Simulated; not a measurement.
# GaP, response to strain

Base system: GaP in the zinc blende structure (space group F-43m, No. 216).

```xyz
2
Lattice="0.0000 2.7257 2.7257 2.7257 0.0000 2.7257 2.7257 2.7257 0.0000" Properties=species:S:1:pos:R:3 pbc="T T T"
Ga     0.0000     0.0000     0.0000
P      1.3628     1.3628     1.3628
```

Cartesian axes are those of the cell as printed.

Strains are applied to the cell and any free atomic positions relax; under biaxial strain the out-of-plane vector relaxes too.

Computed with r2SCAN (PAW; 500 eV plane waves; no spin-orbit coupling).

Candidates:
(a) biaxial strain −1.50 %, plane normal [001], relaxed out of plane
(b) biaxial strain −3.00 %, plane normal [001], relaxed out of plane
(c) biaxial strain −2.50 %, plane normal [001], relaxed out of plane
(d) biaxial strain −2.00 %, plane normal [001], relaxed out of plane

Notes on the quantities. energy relative to the base: free energy F.

Problem. Order them by energy relative to the base, lowest first.

Solution. (a) biaxial strain −1.50 %, plane normal [001], relaxed out of plane (+4.5 meV/atom), (d) biaxial strain −2.00 %, plane normal [001], relaxed out of plane (+8.0 meV/atom), (c) biaxial strain −2.50 %, plane normal [001], relaxed out of plane (+13 meV/atom), (b) biaxial strain −3.00 %, plane normal [001], relaxed out of plane (+18 meV/atom)

Gaps are Kohn–Sham eigenvalue differences; semilocal functionals usually give less than the measured gap. Stability against distortions was not tested.
